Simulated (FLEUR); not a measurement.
Worked example: self-consistent single point of RuSi (P2_13, 8 atoms in the cell) in FLEUR

Computed with PBE, all-electron FLAPW (FLEUR), scalar-relativistic valence run with FLEUR.

The input file:

Input of the input generator:

```
scf RuSi
&input film=f /
1.0000000000 0.0000000000 0.0000000000
0.0000000000 1.0000000000 0.0000000000
0.0000000000 0.0000000000 1.0000000000
8.6854269332
1.0 1.0 1.0

8
14 0.1620000000 0.3380000000 0.6620000000
14 0.6620000000 0.1620000000 0.3380000000
14 0.8380000000 0.8380000000 0.8380000000
14 0.3380000000 0.6620000000 0.1620000000
44 0.8720000000 0.6280000000 0.3720000000
44 0.3720000000 0.8720000000 0.6280000000
44 0.1280000000 0.1280000000 0.1280000000
44 0.6280000000 0.3720000000 0.8720000000

&comp jspins=1 /
&kpt div1=7 div2=7 div3=7 /
&end /
```

```xml
<?xml version="1.0" encoding="UTF-8" standalone="no"?>
<fleurInput fleurInputVersion="0.39">
   <comment>
      scf RuSi                                                                                            
   </comment>
   <calculationSetup>
      <cutoffs Kmax="4.1" Gmax="16.4" GmaxXC="16.4" numbands="0"/>
      <scfLoop itmax="60" minDistance="0.00001" maxIterBroyd="15" imix="Anderson" alpha="0.05" precondParam="0.0" spinf="2.0"/>
      <coreElectrons ctail="T" frcor="F" kcrel="0" coretail_lmax="0"/>
      <xcFunctional name="pbe" relativisticCorrections="F"/>
      <magnetism jspins="1"/>
      <soc l_soc="F" theta="0.0" phi="0.0" spav="F"/>
      <expertModes spex="0" secvar="F"/>
      <geometryOptimization l_f="T" forcealpha="1.0" forcemix="BFGS" epsdisp="0.00001" epsforce="0.00001"/>
      <ldaU l_linMix="F" mixParam="0.05" spinf="1.0"/>
   </calculationSetup>
   <cell>
      <bzIntegration valenceElectrons="72.0" mode="hist" fermiSmearingEnergy="0.00183747">
         <kPointListSelection listName="default-1"/>
         <!-- k-points included here -->
         <xi:include xmlns:xi="http://www.w3.org/2001/XInclude" href="kpts.xml"> </xi:include>
      </bzIntegration>
      <!-- symmetry operations included here -->
      <xi:include xmlns:xi="http://www.w3.org/2001/XInclude" href="sym.xml"> </xi:include>
      <bulkLattice scale="1.0">
         <bravaisMatrix>
            <row-1>    8.6854269332000005     0.0000000000000000     0.0000000000000000</row-1>
            <row-2>    0.0000000000000000     8.6854269332000005     0.0000000000000000</row-2>
            <row-3>    0.0000000000000000     0.0000000000000000     8.6854269332000005</row-3>
         </bravaisMatrix>
      </bulkLattice>
   </cell>
   <atomSpecies>
      <species name="Silicon (Si)" element="Si" atomicNumber="14">
         <mtSphere radius="1.57" gridPoints="555" logIncrement="0.02"/>
         <atomicCutoffs lmax="6" lnonsphr="4"/>
         <electronConfig flipSpins="F">
            <coreConfig>(1s1/2) (2s1/2) (2p1/2) (2p3/2)</coreConfig>
            <valenceConfig>(3s1/2) (3p1/2) (3p3/2)</valenceConfig>
            <stateOccupation state="(3p1/2)" spinUp="0.3333333333333" spinDown="0.3333333333333"/>
            <stateOccupation state="(3p3/2)" spinUp="0.6666666666667" spinDown="0.6666666666667"/>
         </electronConfig>
         <energyParameters s="3" p="3" d="3" f="4"/>
      </species>
      <species name="Ruthenium (Ru)" element="Ru" atomicNumber="44">
         <mtSphere radius="2.41" gridPoints="849" logIncrement="0.015"/>
         <atomicCutoffs lmax="10" lnonsphr="8"/>
         <electronConfig flipSpins="F">
            <coreConfig>(1s1/2) (2s1/2) (2p1/2) (2p3/2) (3s1/2) (3p1/2) (3p3/2) (4s1/2) (3d3/2) (3d5/2)</coreConfig>
            <valenceConfig>(4p1/2) (4p3/2) (5s1/2) (4d3/2) (4d5/2)</valenceConfig>
            <stateOccupation state="(5s1/2)" spinUp="0.5" spinDown="0.5"/>
            <stateOccupation state="(4d3/2)" spinUp="1.4" spinDown="1.4"/>
            <stateOccupation state="(4d5/2)" spinUp="2.1" spinDown="2.1"/>
         </electronConfig>
         <energyParameters s="5" p="5" d="4" f="4"/>
         <lo type="SCLO" l="1" n="4" eDeriv="0"/>
      </species>
   </atomSpecies>
   <atomGroups>
      <atomGroup species="Silicon (Si)">
         <relPos label="                   1">.1620000000 .3380000000 -.3380000000</relPos>
         <relPos label="                   2">-.3380000000 .1620000000 .3380000000</relPos>
         <relPos label="                   3">-.1620000000 -.1620000000 -.1620000000</relPos>
         <relPos label="                   4">.3380000000 -.3380000000 .1620000000</relPos>
         <force calculate="T" relaxXYZ="TTT"/>
      </atomGroup>
      <atomGroup species="Ruthenium (Ru)">
         <relPos label="                   5">-.1280000000 -.3720000000 .3720000000</relPos>
         <relPos label="                   6">.3720000000 -.1280000000 -.3720000000</relPos>
         <relPos label="                   7">.1280000000 .1280000000 .1280000000</relPos>
         <relPos label="                   8">-.3720000000 .3720000000 -.1280000000</relPos>
         <force calculate="T" relaxXYZ="TTT"/>
      </atomGroup>
   </atomGroups>
   <output dos="F" band="F" slice="F">
      <checks vchk="F" cdinf="F"/>
      <bandDOS minEnergy="-.5*Htr" maxEnergy="0.5*Htr" sigma="0.015" storeEVData="T"/>
      <vacuumDOS vacdos="F" integ="F" star="F" nstars="0" locx1="0.0" locy1="0.0" locx2="0.0" locy2="0.0" nstm="0" tworkf="0.0"/>
      <unfoldingBand unfoldBand="F" supercellX="1" supercellY="1" supercellZ="1"/>
      <plotting iplot="0" polar="F">
         <plot TwoD="T" vec1="  1.0  0.0  0.0" vec2="  0.0  1.0  0.0" vec3="  0.0  0.0  1.0" zero="  0.0  0.0  0.0" file="plot"/>
      </plotting>
      <chargeDensitySlicing numkpt="0" minEigenval="0.0" maxEigenval="0.0" nnne="0" pallst="F"/>
      <specialOutput eonly="F"/>
      <magneticCircularDichroism mcd="F" energyLo="-10.0" energyUp="0.0"/>
   </output>
  <!-- We include the file relax.xml here to enable relaxations (see documentation) -->
  <xi:include xmlns:xi="http://www.w3.org/2001/XInclude" href="relax.xml"> <xi:fallback/> </xi:include>
</fleurInput>
```

Output, abridged:

```
      Welcome to FLEUR        (www.flapw.de)
      MaX-Release 8.1          (www.max-centre.eu)

 ========== k-point set info ==========
 Selected k-point list: default-1
 k-point list type: mesh
 7 x 7 x 7
 Number of k points: 24

 ------------Calculation Setup---------------------------
           1           2           3           4           6           8          12          24
 Number of basis functions:          800
 Iteration:     1   Distance:      18.54555566 me/bohr^3
 Iteration:     2   Distance:      16.03336836 me/bohr^3
 Iteration:     3   Distance:       7.58373066 me/bohr^3
 Iteration:     4   Distance:       4.91873879 me/bohr^3
 Iteration:     5   Distance:       2.07595737 me/bohr^3
 Iteration:     6   Distance:       0.72105272 me/bohr^3
   [... 6 lines left out ...]
 Iteration:    13   Distance:       0.00013707 me/bohr^3
 Iteration:    14   Distance:       0.00002064 me/bohr^3
 Iteration:    15   Distance:       0.00001207 me/bohr^3
 Iteration:    16   Distance:       0.00001135 me/bohr^3
 Iteration:    17   Distance:       0.00000728 me/bohr^3
 Reset of history

 Run finished successfully
 Stop message:
   Structural relaxation: new displacements generated

[file out, last iteration]
             iter=     18
          p o t e n t i a l   g e n e r a t o r
[...]
          integral of pseudo charge density inside the slab=        0.000000   0.000000
     coulomb potential in the interstitial region:
          density-coulomb potential integrals
          total density-coulomb potenti   -30606.1420285185
          density-effective potential integrals for spin  1
          total density-effective poten   -3.1413263239E+04
          charge density-energy density integrals
          total charge density-energy d   -6.1973522820E+02
 Updated energy parameters for spin:           1
  Atom    1 3s branch from -4.33 to  3.83 htr. ; e_l = -0.1420
  Atom    1 3p branch from -2.70 to  4.19 htr. ; e_l = -0.0039
  Atom    1 3d branch from -9.99 to  3.87 htr. ; e_l =  0.1643
  Atom    1 4f branch from -9.99 to  7.81 htr. ; e_l =  0.3257
  Atom    2 5s branch from -2.08 to  2.32 htr. ; e_l =  0.3383
  Atom    2 5p branch from -0.95 to  3.02 htr. ; e_l =  0.4582
  Atom    2 4d branch from -9.33 to  0.78 htr. ; e_l =  0.4487
  Atom    2 4f branch from -9.99 to  2.56 htr. ; e_l =  0.7391
  Atom    2 4p branch from-15.72 to -0.95 htr. ; e_l(l -1.0053
[...]
 fermi energy and band-weighting factors:
at   0.42857   0.42857   0.42857   k-weight:    0.023324
   55 eigenvalues :
   -1.011810   -1.011606   -1.010543   -1.010270   -1.003841   -1.003461   -1.001750   -1.001326
   -0.994654   -0.994453   -0.993870   -0.993702    0.210263    0.218394    0.231566    0.237697
    0.316515    0.320343    0.349500    0.352842    0.397631    0.401066    0.402511    0.411405
    0.412774    0.421429    0.421728    0.421924    0.496812    0.502711    0.516052    0.518041
    0.519182    0.524197    0.526422    0.528057    0.594793    0.596841    0.615941    0.618724
    0.715939    0.721828    0.756997    0.771327    0.787672    0.792941    0.805076    0.812951
    0.851155    0.869289    0.915357    0.929018    0.983247    0.995916    0.999238
   [... 2 blocks of this kind left out ...]

[...]
FERMIE:
          first approx. to ef    (T=0)  :   0.572172 htr   (energy of the highest occ. eigenvalue)
          number of occ. states  (T=0)  :        864
          first approx. to seigv (T=0)  :  -4.613400 htr
          sum of weights of occ. states :  36.000000
          sum of semicore charge        :   0.000000 e
FERHIS:  Fermi-Energy by histogram:
          bandgap                     :   0.010281 htr
          charge neutrality (T=0)     :   0.000000    (zero if the highest occ. eigenvalue is "entirely" occupied)
     EF_NEWTON:  Adjust Fermi-Energy by Newton-Method.
               Number of iterations needed  :   4
               The error in the weight is   :  0.19146E-12
               The error in ef is           : -0.21262E-13 htr
     -->  new fermi energy            :   0.576424 htr
          valence charge              :  72.000000 e
          actual charge blw ef-8kt    :  71.253644 e
          actual charge blw ef+8kt    :  72.000000 e
          number of occ. states       :       882
          sum of the valence weights  :   36.000000
          entropy         :   0.156874 *kb htr/K =   0.00000 htr/K
          sum of val. single particle energies:        -4.6131754981 htr
 Direct bandgap for spin            1 :    1.3920722965096721E-002  Htr
 at k-point           18  with k-vector   0.28571428571428570        0.0000000000000000       0.14285714285714285
          valence density: spin= 1
[...]
     l-like charge
     atom     s        p        d        f        total
 -->  1    0.36922  0.39781  0.06222  0.00329    0.83291
 -->  2    0.32593  6.38041  6.03477  0.05252   12.80333
          total charge for spin  1=   72.000000
          interst. charge =      17.455036
          mt charge=              0.832914   12.803327
          total charge  =   72.000000
          z= 14.     r(1)=  0.242057E-04     dx= 0.020000     m.t.index= 555
               n    l     j    energy       weight
               1.   0.   0.5  -64.8614      2.0000
               2.   0.   0.5   -4.3650      2.0000
               2.   1.   0.5   -2.7654      2.0000
               2.   1.   1.5   -2.7416      4.0000
          atom type    1  (spin 1)
          kinetic energy=  0.285424949497E+03     sum of the eigenvalues= -0.154949876151E+03
          0.03125939  electrons lost from core.
          z= 44.     r(1)=  0.720761E-05     dx= 0.015000     m.t.index= 849
               n    l     j    energy       weight
               1.   0.   0.5 -805.0684      2.0000
               2.   0.   0.5 -115.1296      2.0000
               2.   1.   0.5 -106.3248      2.0000
   [... 7 lines left out ...]
          atom type    2  (spin 1)
          kinetic energy=  0.461125914237E+04     sum of the eigenvalues= -0.269041300736E+04
          0.00453866  electrons lost from core.
          total charge for spin  1=  232.000000
          interst. charge =      17.596993
          mt charge=             10.801677   42.799075
          total charge  =  232.000000
          zc=   232.000000     qfix=    1.000000
     t o t a l  e n e r g y
          sum of eigenvalues =            -11386.0647095593
          density-coulomb potential int   -30606.1420285185
          density-effective potential i   -31413.2632387676
          charge density-ex.-corr.energ     -619.7352281992
          el.-nucl. inter. diff. m.t.       1348.7973363344
          Madelung term for atom type:       -56.3861987306
          el.-nucl. inter. diff. m.t.      21901.7628133630
          Madelung term for atom type:       -85.1791465061
 ---->    total energy=                   -19287.7332081842 htr
 ---->    (input%tkb*entropy) TS=              0.0002882511 htr
 ---->    free energy=                    -19287.7334964353 htr
      extrapolation for T->0
 ---->    total electron energy=          -19287.7333523097 htr
 ***** TOTAL FORCES ON ATOMS *****
 TOTAL FORCE FOR ATOM TYPE=  1  X=  1.407   Y=  2.936   Z= -2.936
                       FX_TOT=-0.002803 FY_TOT= 0.002803 FZ_TOT=-0.002803
 TOTAL FORCE FOR ATOM TYPE=  2  X= -1.112   Y= -3.231   Z=  3.231
                       FX_TOT=-0.009407 FY_TOT= 0.009407 FZ_TOT=-0.009407
```

The run converged in 17 iterations. FLEUR gives forces in its relaxation mode, with a further iteration, so its stop message speaks of a relaxation.

The starting cell has typed, rounded lattice constants, without a prior relaxation at this level. Its lattice was rescaled by a random factor within 2.5 % of one. Spin polarisation is off. Values depend on the basis (sphere radii, cutoffs, local orbitals), which need not be converged.

Cost on one core of a shared machine: roughly 9 min.
